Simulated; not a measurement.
H2S on the 1x1 (100) surface of beta Ga2O3 (cut with top plane Ga + 2 O), one in a 2x1 cell, energies for each (36.2 Å²). Energies are against H2S(g), without zero-point or thermal terms; each row is named by its start (#2, #3: further inequivalent places of a kind).

Host crystal: beta Ga2O3, with a band gap (PBE, scalar-relativistic without spin-orbit coupling).

All values below come from PBE with D3(BJ) dispersion (plane waves to 420 eV, PAW).

Set-up: 43 atoms, 10.2 Å thick at the start under the adsorbate (thin: gaps and levels are the slab's own); mesh 3x4x1; 0.01 eV smearing; dipole correction on; 20 atoms held, the rest relaxed; each run with such symmetry as its start has; no spin, no spin-orbit, no U.

A negative adsorption energy means that the adsorbate is more stable on the surface than in its reference. Starts that drift may end in the same place. Heights count from the host atoms within 0.3 Å of the top one.

| starting site | E_ads (eV) | height (Å) | nearest host atom (Å) | bonded to | change of the vacuum step (eV) | lateral drift (Å) |
|---|---|---|---|---|---|---|
| top O | -0.48 | 2.57 | Ga 2.72 | Ga | -0.99 | 2.0 |
| top O #2 | -0.48 | 2.57 | Ga 2.72 | Ga | -0.98 | 2.0 |
| top Ga | -0.48 | 2.57 | Ga 2.72 | Ga | -1.01 | 0.0 |
| hollow Ga-O-O over Ga at depth 3.2 Å | -0.48 | 2.57 | Ga 2.72 | Ga | -0.99 | 1.3 |
| hollow Ga over Ga at depth 9.3 Å | -0.48 | 2.57 | Ga 2.72 | Ga | -0.98 | 1.2 |
